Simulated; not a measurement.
Starting geometry of a relaxation of a model of amorphous In24O39W, as a machine-learned potential (CHGNet) left it. It is a model cell: composition and starting density were chosen by hand, and all elements were melted together.

```xyz
64
Lattice="9.6788 0.0000 0.0000 0.0000 9.6788 0.0000 0.0000 0.0000 9.6788" Properties=species:S:1:pos:R:3 pbc="T T T"
In     2.4743     6.1697     2.2118
In     3.4841     9.1297     2.6584
In     1.0026     5.0861     8.8276
In     0.7868     0.3773     4.4502
In     6.0636     1.6060     5.3546
In     5.7936     1.5812     8.5779
In     4.9431     7.2875     5.3342
In     1.7511     6.4714     5.4315
In     8.9577     2.5073     2.0027
In     2.9739     2.8902     3.9546
In     0.2578     3.3335     5.7184
In     3.7666     7.6036     8.7330
In     6.3142     4.6229     0.3164
In     9.0793     5.9030     1.9473
In     6.4101     4.7838     4.1104
In     9.0409     1.6307     8.4949
In     0.7695     8.8549     0.5601
In     5.7569     1.7670     2.0454
In     2.5686     1.0359     7.2088
In     6.7657     8.2396     0.3245
In     7.8036     8.8861     6.7853
In     3.9180     4.2100     7.1808
In     2.4902     2.7700     0.7740
In     7.3446     8.7413     3.4907
O      5.5806     6.5364     0.0256
O      2.4079     2.8982     8.3502
O      0.6196     2.4816     3.7768
O      2.8014     0.9666     5.0254
O      5.5049     9.1717     8.5835
O      4.5815     2.1221     6.8749
O      3.2887     7.3467     3.9058
O      9.2584     3.6719     7.7606
O      0.5057     4.0522     1.0487
O      3.5058     1.5242     2.2445
O      2.2194     4.2299     5.6008
O      7.3411     1.3497     7.0493
O      7.0973     6.8496     6.8206
O      8.5703     9.0822     8.7750
O      8.0152     4.3713     5.5284
O      4.9126     5.1648     5.5732
O      8.3054     7.9195     1.7480
O      4.9273     2.9273     0.3626
O      8.2061     5.6303     9.1746
O      0.5798     1.3830     0.5791
O      5.6999     9.3131     2.0623
O      7.5488     1.3824     3.3017
O      3.0614     5.5076     8.5934
O      7.4970     4.4114     2.2204
O      0.4861     1.3300     6.5730
O      6.4167     4.2442     7.8290
O      6.4057     6.8294     3.8411
O      7.4367     2.1766     0.3335
O      8.9255     8.7490     4.9960
O      0.7861     5.9847     3.5968
O      0.8830     6.6973     0.6300
O      2.2834     9.2562     8.6793
O      0.1434     6.0335     6.9671
O      3.2500     7.5241     6.5851
O      1.3325     9.1937     2.6301
O      5.2899     2.9075     3.9108
O      6.0771     9.1870     5.3134
O      3.1280     4.1956     2.2864
O      3.3103     7.7459     1.1192
W      7.9409     5.2789     7.3241
```

Method: PBE, scalar-relativistic without spin-orbit coupling (plane waves to 420 eV, PAW). Sampling: the zone centre alone; Fermi-Dirac width 0.02 eV; no spin polarisation. The cell may change its shape at fixed volume.

Bonds are counted up to In-In 3.12 Å, In-O 2.68 Å, In-W 3.08 Å, O-O 1.58 Å, O-W 2.51 Å, W-W 3.04 Å. Two cations that share two anions don't count as bonded, nor two that share one unless they lie closer than In-In 3.04 Å, In-W 3.00 Å, W-W 2.95 Å.

Problem. What does the relaxation do?

Solution. The energy falls by 34 meV/atom in 46 steps, and the largest force component goes from 0.83 to 0.029 eV/Å. The run converged. Stress components of up to 0.2 GPa stay. Mean coordination at one set of cut-offs (metal atoms count anions alone where O, N, F or Cl are present): In 5.54 to 5.58, O 3.56 to 3.59, W 6.00 to 6.00.

Problem. How do the atoms move (Å, apart from the cell's own change and a common shift)?

Solution. 
```csv
atom,dx,dy,dz
In9,1.01,-0.79,-0.03
O56,-0.53,-0.78,-0.54
In19,-0.11,-0.17,1.04
O52,-0.44,-0.86,-0.35
In23,0.65,0.79,0.03
O29,-0.91,0.47,0.01
O26,0.84,-0.25,0.33
In14,-0.34,0.50,0.64
O58,0.31,-0.74,0.09
O44,0.10,-0.55,-0.55
In20,-0.36,0.68,0.00
In5,-0.62,-0.43,0.06
O42,0.50,0.53,0.19
O28,0.53,-0.28,-0.41
In13,0.00,0.67,0.26
O33,0.43,-0.55,-0.02
O63,-0.54,0.38,0.01
O46,0.42,-0.07,-0.50
O62,0.39,0.48,0.21
In17,-0.29,-0.46,-0.31
O59,-0.21,0.51,0.28
In6,-0.31,0.46,-0.25
In4,0.35,0.07,0.47
O55,-0.29,-0.34,0.32
O25,-0.13,0.52,0.01
O30,-0.25,0.28,-0.36
In3,-0.38,-0.13,0.32
O51,0.50,0.01,-0.07
O27,0.35,0.01,0.32
O47,-0.19,-0.21,0.34
O38,-0.32,-0.22,-0.18
O40,-0.05,-0.08,-0.41
In16,-0.28,-0.23,-0.14
O34,0.06,0.34,-0.14
O41,-0.04,0.33,-0.16
O60,0.28,-0.23,-0.07
O49,0.30,-0.04,0.21
In7,0.12,-0.16,-0.28
In2,-0.14,0.31,0.00
In24,0.24,0.23,-0.07
O36,-0.19,-0.16,-0.22
O48,-0.05,0.31,0.03
In18,0.26,0.15,-0.08
O43,-0.11,-0.20,-0.21
O50,-0.22,-0.03,-0.20
In1,-0.06,0.22,0.19
O61,0.08,-0.20,-0.16
In12,-0.23,-0.14,-0.02
In22,-0.08,0.22,-0.13
In10,0.25,0.09,-0.05
O53,0.23,-0.01,0.11
O37,-0.13,-0.13,-0.16
O45,-0.10,0.15,0.15
O31,-0.08,0.21,0.06
In15,0.08,-0.21,-0.04
W64,-0.11,-0.08,-0.17
O54,-0.06,0.09,0.19
O35,-0.06,0.16,0.12
O32,-0.07,-0.19,0.07
In11,0.08,-0.08,0.16
In21,-0.02,-0.09,-0.13
In8,-0.08,0.01,0.11
O57,-0.07,-0.08,0.06
O39,0.10,0.02,0.03
```
